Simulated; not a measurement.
Base system: SrHfO3 in the cubic perovskite structure (space group Pm-3m, No. 221; a = 4.106 Å).

The values are results of PBEsol (PAW, without spin-orbit coupling), not measurements.

Carriers are added at fixed cell with a uniform background; the Fermi–Dirac width is that of 300 K.

One change was made to it. Results:

```json
[
 {"quantity": "gap between the host's bands", "base": "3.72 eV", "after": "3.92 eV"},
 {"quantity": "Fermi level relative to the doped band's edge (positive inside the band; to 0.05 eV)", "base": "–", "after": "+0.85 eV"},
 {"quantity": "gap character", "base": "indirect, R → Γ", "after": "indirect, R → Γ"}
]
```

Problem. What was done to the base?
(A) electrons 7.0×10^21 cm⁻³
(B) holes 3.0×10^21 cm⁻³
(C) electrons 2.0×10^22 cm⁻³
(D) holes 2.0×10^22 cm⁻³
(E) holes 5.0×10^21 cm⁻³

Solution. A, electrons 7.0×10^21 cm⁻³. For comparison, the Fermi level from band edge in the other runs: holes 5.0×10^21 cm⁻³ gives +0.15 eV; holes 3.0×10^21 cm⁻³ gives +0.10 eV; electrons 2.0×10^22 cm⁻³ gives +1.35 eV; holes 2.0×10^22 cm⁻³ gives +0.40 eV.

Charged cell with a jellium background: band edges are those of the host's band count, energies are not comparable with the neutral cell, and many-body gap narrowing is missing. With Hf present, leaving out spin-orbit coupling can change the band edges. No phonon test of stability was made. Many cubic perovskites are stable only at high temperature; tilts and polar distortions were not tested.
